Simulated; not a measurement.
How a calculation on MgCO₃ (R-3c, 10 atoms in the cell) responds to its settings

```
MgCO3
1.0
    2.31750     1.33801     5.00633
   -2.31750     1.33801     5.00633
    0.00000    -2.67602     5.00633
Mg C O
2 2 6
Direct
  0.00000   0.00000   0.00000
  0.50000   0.50000   0.50000
  0.25000   0.25000   0.25000
  0.75000   0.75000   0.75000
  0.52780   0.97220   0.25000
  0.25000   0.52780   0.97220
  0.97220   0.25000   0.52780
  0.47220   0.02780   0.75000
  0.75000   0.47220   0.02780
  0.02780   0.75000   0.47220
```

Base run A: PBEsol, default PAW files made with PBE run with an electronic-structure code, self-consistent single point.

Its settings: basis.ecutwfc = 420 eV; kpoints.mp_grid.grid = 5 5 5; kpoints.mp_grid.shift = 0.5 0.5 0.5; hamiltonian.xc = pbesol; hamiltonian.pseudopotentials = {kind: paw} (the program's default PAW files); scf.occupations.method = cold; scf.occupations.width = 0.272 eV.

The starting cell comes from a database of published, mostly measured structures (it also holds non-ambient and calculated ones), without a prior relaxation at this level. The program's pressure includes its estimate of the finite-basis (Pulay) stress. The shifted mesh does not hold Γ, so a gap read on it misses any band edge there.

ΔF is the free energy per atom less that of run A. A dash stands where there is no value to compare (another energy zero or no entropy term, no result, no spin, no clean gap, or a mesh too coarse for one). Absolute energies have different zeros for different potentials, functionals, Hubbard and dispersion terms and are not compared across them.

In some runs the Pulay estimate is large (up to 36 GPa), a sign of a cutoff far from converged.

Runs B, C, H sample the zone with one or two k-points, far too few for so small a cell.

| run | change | ΔF (meV/atom) | pressure (GPa) | largest force (eV/Å) | gap on the mesh (eV) | k-points |
|---|---|---|---|---|---|---|
| A | base | 0.00 | 0.38 | 0.041 | 5.046 | 19 |
| B | kpoints.mp_grid.grid: 5 5 5 → 2 2 2; hamiltonian.xc: pbesol → hse06 [HSE06] | – | -2.11 | 0.670 | 7.263 | 2 |
| C | kpoints.mp_grid.grid: 5 5 5 → 2 2 2 | 5.3 | 0.39 | 0.046 | 5.141 | 2 |
| D | kpoints.mp_grid.grid: 5 5 5 → 3 3 3; hamiltonian.xc: pbesol → hse06 [HSE06] | – | -2.14 | 0.674 | 7.265 | 6 |
| E | kpoints.mp_grid.grid: 5 5 5 → 3 3 3 | 0.20 | 0.36 | 0.041 | 5.113 | 6 |
| F | kpoints.mp_grid.grid: 5 5 5 → 4 4 4; hamiltonian.xc: pbesol → hse06 [HSE06] | – | -2.13 | 0.674 | 7.211 | 10 |
| G | kpoints.mp_grid.grid: 5 5 5 → 4 4 4 | 0.04 | 0.38 | 0.041 | 5.080 | 10 |
| H | kpoints.mp_grid.grid: 5 5 5 → 2 2 2; hamiltonian.xc: pbesol → pbe0 [PBE0] | – | -2.20 | 0.669 | 8.048 | 2 |
| I | kpoints.mp_grid.grid: 5 5 5 → 3 3 3; hamiltonian.xc: pbesol → pbe0 [PBE0] | – | -2.24 | 0.673 | 8.049 | 6 |
| J | kpoints.mp_grid.grid: 5 5 5 → 4 4 4; hamiltonian.xc: pbesol → pbe0 [PBE0] | – | -2.23 | 0.673 | 7.994 | 10 |
| K | basis.ecutwfc: 420 eV → 295 eV; kpoints.mp_grid.grid: 5 5 5 → 3 3 3; hamiltonian.xc: pbesol → hse06 [HSE06] | – | -0.10 | 0.385 | 7.244 | 6 |
| L | kpoints.mp_grid.grid: 5 5 5 → 3 3 3; hamiltonian.xc: pbesol → b3lyp [B3LYP] | – | 0.54 | 0.468 | 7.518 | 6 |
| M | kpoints.mp_grid.grid: 5 5 5 → 3 3 3; hamiltonian.xc: pbesol → hse06; hamiltonian.dispersion: default → d3bj [HSE06-D3BJ] | – | -4.68 | 0.674 | 7.265 | 6 |

Run L against A: The pressure goes from 0.38 to 0.54 GPa, the largest force goes from 0.041 to 0.468 eV/Å and the gap on the mesh goes from 5.046 to 7.518 eV.

Run C against A: The free energy rises by 5.3 meV/atom, the pressure moves little (0.38 to 0.39 GPa), the largest force goes from 0.041 to 0.046 eV/Å and the gap on the mesh goes from 5.046 to 5.141 eV.

Run J against A: The pressure goes from 0.38 to -2.23 GPa, the largest force goes from 0.041 to 0.673 eV/Å and the gap on the mesh goes from 5.046 to 7.994 eV.

Keys are those of the program.
